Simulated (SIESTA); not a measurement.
Worked example: relaxation of cell and atoms of V2AsC (P6_3/mmc, 8 atoms in the cell) in SIESTA.

Computed with LDA PW92, numerical atomic orbitals DZP, PseudoDojo LDA standard norm-conserving potentials (rewritten from UPF to PSML) (SIESTA).

```
CELL_PARAMETERS angstrom
      3.11431     0.00000     0.00000
     -1.55716     2.69707     0.00000
      0.00000     0.00000    11.25159
ATOMIC_POSITIONS crystal
  V  0.66667 0.33333 0.59191
  V  0.33333 0.66667 0.40809
  V  0.33333 0.66667 0.09191
  V  0.66667 0.33333 0.90809
  As 0.66667 0.33333 0.25000
  As 0.33333 0.66667 0.75000
  C  0.00000 0.00000 0.50000
  C  0.00000 0.00000 0.00000
```

Reference input (self-consistent single point, DFT, LDA PW92, numerical atomic orbitals DZP, PseudoDojo LDA standard norm-conserving potentials (rewritten from UPF to PSML)): XC.functional = LDA; XC.authors = PW92; potentials = PseudoDojo LDA standard; PAO.BasisSize = DZP; PAO.EnergyShift = 0.01 Ry; MeshCutoff = 300 Ry; kgrid.MonkhorstPack = 9 9 2; OccupationFunction = FD; ElectronicTemperature = 1160.45 K; MaxSCFIterations = 150; SCF.Mixer.Method = Broyden; SCF.Mixer.Weight = 0.1. This run's input differs from it in these lines:

```diff
@@ -48,2 +48,7 @@
 Diag.ParallelOverK           true
+MD.TypeOfRun                 FIRE
+MD.Steps                     40
+MD.MaxForceTol               0.02 eV/Ang
+MD.VariableCell              true
+MD.MaxStressTol              0.05 GPa
 WriteForces                  true
```

Log, with long lists cut:

```
        iscf     Eharris(eV)        E_KS(eV)     FreeEng(eV)     dDmax    Ef(eV) dHmax(eV)
   scf:    1   -14006.561052   -14098.162793   -14098.269205  1.465810 -3.754730 11.928737
   scf:    2   -14126.864281   -14113.979538   -14114.093727  0.103220 -4.261385  7.270279
   scf:    3   -14122.937516   -14123.362310   -14123.511895  0.222063 -5.146488  2.459957
   scf:    4   -14120.230259   -14122.729327   -14122.863808  0.095930 -4.835507  2.712446
   scf:    5   -14121.611371   -14122.192656   -14122.324956  0.014044 -4.774042  3.247823
   [... 6 lines left out ...]
   scf:   12   -14123.799524   -14123.799511   -14123.946629  0.000107 -5.209192  0.004607
   scf:   13   -14123.799475   -14123.799493   -14123.946633  0.000188 -5.209060  0.001780
   scf:   14   -14123.799481   -14123.799487   -14123.946633  0.000063 -5.208991  0.001019
   scf:   15   -14123.799483   -14123.799485   -14123.946633  0.000018 -5.208990  0.000808
SCF Convergence by DM+H criterion
max |DM_out - DM_in|         :     0.0000175945
max |H_out - H_in|      (eV) :     0.0008081148
SCF cycle converged after 15 iterations

Using DM_out to compute the final energy and forces

siesta: E_KS(eV) =           -14123.7995

siesta: E_KS - E_eggbox =    -14123.7995

siesta: Atomic forces (eV/Ang):
     1   -0.000025    0.000014   -0.740339
   [... lines left out ...]
siesta: Pressure (static):        -92.74290553  kBar
siesta: Pressure (total):        -92.74290553  kBar
No target stress found, assuming hydrostatic MD.TargetPressure.
Target stress (kBar)
   [... all steps up to the last left out ...]
outcell: Cell volume (Ang**3)        :     90.9636
        iscf     Eharris(eV)        E_KS(eV)     FreeEng(eV)     dDmax    Ef(eV) dHmax(eV)
siesta: Pressure (static):         -0.10507080  kBar
siesta: Pressure (total):         -0.10507080  kBar
   [... lines left out ...]
outcell: Cell angles (23,13,12) (deg):     90.0000     90.0000    120.0000
outcell: Cell volume (Ang**3)        :     90.9636

siesta: Program's energy decomposition (eV):
siesta: FreeEng =    -14124.095645

siesta: Stress tensor (static) (eV/Ang**3):
siesta:    -0.000097   -0.000000   -0.000000
siesta:    -0.000000   -0.000097   -0.000000
siesta:    -0.000000   -0.000000    0.000390

siesta: Constrained stress tensor (static) (eV/Ang**3):
siesta:    -0.000097   -0.000000   -0.000000
siesta:    -0.000000   -0.000097   -0.000000
siesta:    -0.000000   -0.000000    0.000390

siesta: Cell volume =         90.963562 Ang**3

siesta: Pressure (static):
siesta:                Solid            Molecule  Units
siesta:          -0.00000071         -0.00000013  Ry/Bohr**3
siesta:          -0.00006558         -0.00001204  eV/Ang**3
siesta:          -0.10507080         -0.01929412  kBar
```

The relaxation ended unconverged: it used up its 40 steps with the stress along c at 0.06 GPa, just above the threshold of 0.05 GPa, while the forces were well within theirs.

The starting cell comes from a database of computed structures (which also holds hypothetical and non-ambient phases and stackings), without a prior relaxation at this level. Values carry the incompleteness of an atom-centred basis.

Cost on one core of a shared machine: roughly 20 min.
